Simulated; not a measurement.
# Hypothetical wurtzite GeSe: response to strain

Take GeSe in the wurtzite structure (space group P6_3mc, No. 186; a = 4.7902 Å, c = 5.8625 Å; a hypothetical phase, not in the database extracts checked) as the base. Axes: x lies along a and z along c of the hexagonal cell.

Strains are applied to the cell and any free atomic positions relax; under biaxial strain the out-of-plane vector relaxes too.

Levels (PAW, earlier PAW set): PBE (420 eV, scalar-relativistic without spin-orbit coupling); PBEsol (420 eV, without spin-orbit coupling).

The base cell above is that of PBE; each level relaxes its own structures.

Notes on the quantities. pressure: mean of the normal stresses, compression positive.

```tsv
case	pressure, PBE	pressure, PBEsol
biaxial strain +2.46 %, plane normal [001], relaxed out of plane	-1.47 GPa	-1.79 GPa
isotropic strain −5.48 %	8.3 GPa	9.8 GPa
isotropic strain −1.95 %	2.28 GPa	2.69 GPa
isotropic strain +0.38 %	-0.37 GPa	-0.44 GPa
isotropic strain +2.18 %	-1.85 GPa	-2.22 GPa
isotropic strain +3.50 %	-2.68 GPa	-3.22 GPa
isotropic strain +3.72 %	-2.79 GPa	-3.36 GPa
isotropic strain +5.03 %	-3.40 GPa	-4.10 GPa
uniaxial strain ε_xx = +1.34 %	-0.50 GPa	-0.58 GPa
uniaxial strain ε_zz = −1.63 %	0.45 GPa	0.56 GPa
```

The two levels differ by at most about 1.5 GPa. They put the cases in the same order. The largest difference, at −5.48 %, is between unlike structures: there the PBEsol cell relaxes out of wurtzite into the centrosymmetric P6_3/mmc structure (No. 194), with Ge and Se in common flat layers, while the PBE cell stays in P6_3mc.

The mesh was chosen for an insulator and is coarse for the gapless case. Whether these cells are dynamically stable was not tested. The final runs are not spin-polarised.
